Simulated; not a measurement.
Consider CsPbBr₃ in the cubic perovskite structure (space group Pm-3m, No. 221; a = 5.872 Å). Axes: x, y, z lie along the cube axes.

It is then changed as follows: a pure shear with ε_yz = ε_zy = -0.0125; the atoms relax in the strained cell.

Levels (PAW): PBEsol (420 eV, without spin-orbit coupling); r2SCAN (500 eV, no spin-orbit coupling); HSE06 (420 eV, spin-orbit coupling left out).

One geometry, relaxed with PBEsol, under each level:

```tsv
level	band gap	lowest conduction level above the VBM at special points	pressure
PBEsol	1.39 eV	T 1.39 eV; E₀ 1.40 eV; A₀ 1.40 eV; Y 1.97 eV	0.00 GPa
r2SCAN	1.85 eV	T 1.85 eV; E₀ 1.86 eV; A₀ 1.86 eV; Y 2.41 eV	0.76 GPa
HSE06	2.07 eV	T 2.07 eV; E₀ 2.08 eV; A₀ 2.08 eV; Γ 3.65 eV	–
```

Single points use the geometry relaxed with PBEsol. Their cutoffs differ, which shifts pressures a little. HSE06 was sampled on its mesh, a few special points and the semilocal edge points, so its gap is an upper bound. Spin-orbit coupling, missing from the scalar runs, can matter with Pb. Whether these cells are dynamically stable was not tested. Many cubic perovskites are stable only at high temperature; tilts and polar distortions were not tested. This is not the structure that CsPbBr3 has at room temperature and ambient pressure. k-point labels follow each cell's own Brillouin zone.
